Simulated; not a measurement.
Consider the energy change on adding 3 F to slab B from F2 (gas). Reaction: cell B + 3/2 F2 (gas) → cell A. A negative value means that the right-hand side lies lower.

Cell A: a slab of Si (diamond, Fd-3m) cut along (100), 36 atoms, square cell of 7.74 Å (59.8 Å²), symmetry Pmm2 within 0.02 Å, 9.2 Å thick under 16 Å of vacuum, in-plane vectors held at the crystal's; planes from bottom to top: H8 | Si4 × 6 | F4, its two faces unlike (dipole correction applied); added, foreign or displaced atoms, above the top plane and below the bottom plane: two times Si2F2 bound through Si to 2 Si at 2.36 Å; eight times H bound to 1 Si at 1.48 Å; against B it holds 3 F more, on a cell with four atoms a plane; spin state with PBE: run without spin, k-point mesh 3×3×1.
```
FH2Si6
1.0
    7.73573     0.00000     0.00000
    0.00000     7.73573     0.00000
    0.00000     0.00000    25.10634
Si H F
24 8 4
Direct
  0.00000   0.99277   0.35577
  0.00000   0.50723   0.35577
  0.50000   0.99277   0.35577
  0.50000   0.50723   0.35577
  0.25000   0.99201   0.40906
  0.25000   0.50799   0.40906
  0.75000   0.99201   0.40906
  0.75000   0.50799   0.40906
  0.25000   0.25000   0.45910
  0.25000   0.75000   0.46709
  0.75000   0.25000   0.45910
  0.75000   0.75000   0.46709
  0.00000   0.25000   0.51242
  0.00000   0.75000   0.52210
  0.50000   0.25000   0.51242
  0.50000   0.75000   0.52210
  0.00000   0.01125   0.57166
  0.00000   0.48875   0.57166
  0.50000   0.01125   0.57166
  0.50000   0.48875   0.57166
  0.25000   0.09285   0.61942
  0.25000   0.40715   0.61942
  0.75000   0.09285   0.61942
  0.75000   0.40715   0.61942
  0.00000   0.15117   0.32282
  0.00000   0.85536   0.31483
  0.00000   0.64464   0.31483
  0.00000   0.34883   0.32282
  0.50000   0.15117   0.32282
  0.50000   0.85536   0.31483
  0.50000   0.64464   0.31483
  0.50000   0.34883   0.32282
  0.25000   0.02046   0.67998
  0.25000   0.47954   0.67998
  0.75000   0.02046   0.67998
  0.75000   0.47954   0.67998
```

Cell B: a slab of Si (diamond, Fd-3m) cut along (100), 33 atoms, square cell of 7.74 Å (59.8 Å²), symmetry Pm within 0.02 Å, 9.5 Å thick under 15 Å of vacuum, in-plane vectors held at the crystal's; planes from bottom to top: H4 | Si4H4 | Si4 × 5 | F, its two faces unlike (dipole correction applied); added, foreign or displaced atoms, above the top plane and below the bottom plane and within the planes: Si2F bound through Si to 2 Si at 2.37 Å; Si2 bound through Si to 2 Si at 2.31 Å; six times H bound to 1 Si at 1.50 Å; two times H bound to 1 Si at 1.51 Å; spin state with PBE: net moment 0.3 μB a cell, k-point mesh 3×3×1.
```yaml
crystal:
  lattice:
    - [7.73573, 0.00000, 0.00000]
    - [0.00000, 7.73573, 0.00000]
    - [0.00000, 0.00000, 24.74064]
  atoms:
    - { symbol: Si, position: [0.99920, 0.98266, 0.36080] }
    - { symbol: Si, position: [0.99853, 0.49202, 0.36101] }
    - { symbol: Si, position: [0.50080, 0.98266, 0.36080] }
    - { symbol: Si, position: [0.50147, 0.49202, 0.36101] }
    - { symbol: Si, position: [0.25000, 0.03173, 0.41175] }
    - { symbol: Si, position: [0.25000, 0.54234, 0.41150] }
    - { symbol: Si, position: [0.75000, 0.02527, 0.41343] }
    - { symbol: Si, position: [0.75000, 0.53656, 0.41372] }
    - { symbol: Si, position: [0.25000, 0.28704, 0.46319] }
    - { symbol: Si, position: [0.25000, 0.78661, 0.46999] }
    - { symbol: Si, position: [0.75000, 0.28017, 0.46501] }
    - { symbol: Si, position: [0.75000, 0.78060, 0.47223] }
    - { symbol: Si, position: [0.00131, 0.27837, 0.51796] }
    - { symbol: Si, position: [0.00308, 0.77786, 0.52746] }
    - { symbol: Si, position: [0.49869, 0.27837, 0.51796] }
    - { symbol: Si, position: [0.49692, 0.77786, 0.52746] }
    - { symbol: Si, position: [0.00631, 0.03969, 0.57776] }
    - { symbol: Si, position: [0.01988, 0.51799, 0.57863] }
    - { symbol: Si, position: [0.49369, 0.03969, 0.57776] }
    - { symbol: Si, position: [0.48012, 0.51799, 0.57863] }
    - { symbol: Si, position: [0.25000, 0.13138, 0.62805] }
    - { symbol: Si, position: [0.25000, 0.44403, 0.63762] }
    - { symbol: Si, position: [0.75000, 0.12671, 0.61865] }
    - { symbol: Si, position: [0.75000, 0.41973, 0.60485] }
    - { symbol: H, position: [0.99466, 0.06129, 0.30552] }
    - { symbol: H, position: [0.00236, 0.79125, 0.35117] }
    - { symbol: H, position: [0.99319, 0.55766, 0.30409] }
    - { symbol: H, position: [0.00022, 0.29822, 0.35562] }
    - { symbol: H, position: [0.50534, 0.06129, 0.30552] }
    - { symbol: H, position: [0.49764, 0.79125, 0.35117] }
    - { symbol: H, position: [0.50681, 0.55766, 0.30409] }
    - { symbol: H, position: [0.49978, 0.29822, 0.35562] }
    - { symbol: F, position: [0.25000, 0.04353, 0.68801] }
```

Reference: an isolated F2 molecule (singlet) in a box of 11 × 11 × 13 Å.

Plane-wave PAW calculations with the program, its default PAW set, cutoff 420 eV. The structures are at rest with PBE, within the held lattices. Neutral cells; Fermi-Dirac smearing of at most 0.05 eV in the solids, energies taken to zero width. Larger cells are relaxed from a start prepared with the learned potential CHGNet, on a coarser mesh till forces fall under 0.03 eV/Å, which some starts already meet. A dispersion term (D3(BJ), or D4 for r2SCAN) was computed beside these levels and is taken off wherever the name lacks it. Space groups of crystals are read within 0.01 Å. No zero-point or thermal terms. Cells are local rest points, mostly with their start's symmetry. No search over spin orders was made beyond those shown. No correction for cell size. The SiH2 groups of the bottom face stand upright in cell A, held so by symmetry, and are tilted in cell B, so the energy change also holds the difference between these two bottom faces, not only the bonding of F on top. Cell A has symmetry Pmm2 within 0.02 Å and got no random move, so less symmetric positions, which may lie lower, weren't tried. Cell B has symmetry Pm within 0.02 Å and got no random move, so less symmetric positions, which may lie lower, weren't tried.

**Question.** What is the computed value (PBE)?

**Answer.** -13.27 eV, for cell B + 3/2 F2 (gas) → cell A.
